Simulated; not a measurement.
We consider ZrCl₄ (P2/c, No. 13), described by PBE-D4 (plane waves, PAW).

Settings: plane-wave cutoff 500 eV, scalar-relativistic PAW data made under PBE.

Computed at the level's own relaxed cell.

**Question.** Estimate the equilibrium volume per atom that the calculation returns.

**Answer.** 
* **equilibrium volume per atom**: 28.27 Å³/atom

Note: a distance lies near a switch of the dispersion term, which can move the cell.

Computed values are for the static lattice.

Computing time: roughly 10 core-minutes.
